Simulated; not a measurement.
# Evanescent states of PbI₂ (P-3m1, CdI2 type, 3 atoms a cell, 41.8 Å³ an atom) along the normal of (001)

The numbers are results of PBEsol (plane waves, PAW), not measurements.

The gap is the functional's own, uncorrected, and κ follows it; spin-orbit coupling is left out.

Energies count from the valence-band top; κ is the least over a 12×12 mesh across the current.

| E (eV) | κ (1/Å) | where |
|---|---|---|
| 0.06 | 0.090 | Γ |
| 0.17 | 0.152 | Γ |
| 0.28 | 0.191 | Γ |
| 0.39 | 0.221 | Γ |
| 0.49 | [?] | Γ |
| 0.60 | [?] | off Γ |
| 0.71 | [?] | off Γ |
| 0.82 | [?] | off Γ |
| 0.94 | [?] | off Γ |
| 1.04 | [?] | off Γ |
| 1.16 | [?] | off Γ |
| 1.26 | [?] | off Γ |
| 1.38 | [?] | off Γ |
| 1.49 | [?] | off Γ |
| 1.59 | [?] | off Γ |
| 1.71 | 0.248 | off Γ |
| 1.81 | 0.224 | Γ |
| 1.93 | 0.183 | Γ |
| 2.04 | 0.110 | Γ |

Problem. Complete the blanks.

Solution. 
- 0.49, κ (1/Å): 0.243
- 0.60, κ (1/Å): 0.252
- 0.71, κ (1/Å): 0.255
- 0.82, κ (1/Å): 0.258
- 0.94, κ (1/Å): 0.260
- 1.04, κ (1/Å): 0.261
- 1.16, κ (1/Å): 0.261
- 1.26, κ (1/Å): 0.260
- 1.38, κ (1/Å): 0.259
- 1.49, κ (1/Å): 0.257
- 1.59, κ (1/Å): 0.255
